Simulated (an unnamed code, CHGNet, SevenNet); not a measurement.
# Lattice parameter c of Ta2Si (I4/mcm, No. 140; start mp-2783) at several levels of theory

No measured value is used here.

```csv
level (code),value (Å)
CHGNet-r²SCAN (CHGNet),5.098
SevenNet-l3i5 (SevenNet),5.098
LDA (unnamed code),5.010
PBE (unnamed code),?
PBEsol (unnamed code),?
PBE-D3(BJ) (unnamed code),5.031
PBE-D4 (unnamed code),5.054
```

Problem. What belongs in the gaps?

Solution. 
- PBE (unnamed code), value (Å): 5.083
- PBEsol (unnamed code), value (Å): 5.040

Density-functional levels without +SOC have no spin–orbit coupling. CHGNet-r²SCAN, SevenNet-l3i5, LDA, PBE, PBEsol, PBE-D3(BJ), PBE-D4: the relaxation could not lower the start's symmetry, so the cell can be a saddle point above a distorted one. The unnamed code's density-functional and Hartree–Fock values are scalar-relativistic unless marked +SOC, with PAW data made under PBE.

Machine-learned potentials (CHGNet-r²SCAN, SevenNet-l3i5) are trained on DFT data, which may include these solids.

A start named mp-… is a Materials Project structure, which can be a computed phase never made.
